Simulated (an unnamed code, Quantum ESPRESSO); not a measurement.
# One structure in several programs: NbN (Fm-3m, 2 atoms in the cell)

Self-consistent single point.

```yaml
crystal:
  lattice:
    - [0.00000, 2.21132, 2.21132]
    - [2.21132, 0.00000, 2.21132]
    - [2.21132, 2.21132, 0.00000]
  atoms:
    - { symbol: Nb, position: [0.50000, 0.50000, 0.50000] }
    - { symbol: N, position: [0.00000, 0.00000, 0.00000] }
```

Shared settings, as the unnamed code writes them: kpoints.mp_grid.grid = 17 17 17; magnetization.spin_orbit = true; scf.occupations.method = fermi_dirac; scf.occupations.width = 0.1 eV. Potentials and cutoffs stand in the table.

```json
[
 {"code": "Quantum ESPRESSO", "model": "PBE, spin-orbit coupling, PseudoDojo fully relativistic norm-conserving (PBE) pseudopotentials", "pressure (GPa)": "0.39", "cutoff": "85 Ry"},
 {"code": "unnamed code", "model": "PBE with spin-orbit coupling, PAW files", "pressure (GPa)": "-0.39", "cutoff": "default"}
]
```

The spread over the programs that give each value: pressure within 0.78 GPa.

The unnamed code's pressure is given at a fixed set of plane waves, as the other plane-wave codes print theirs; with its correction for the finite basis it is -0.14 GPa (the shift of 0.25 GPa shows how far the cutoff is from converged).

The starting cell comes from a database of computed structures (which also holds hypothetical and non-ambient phases and stackings), without a prior relaxation at this level. Its lattice was rescaled by a random factor within 2.5 % of one.

Left out of this page: Elk, FLEUR and SIESTA (not drawn, or without a comparable value).

Keys are those of the unnamed code.
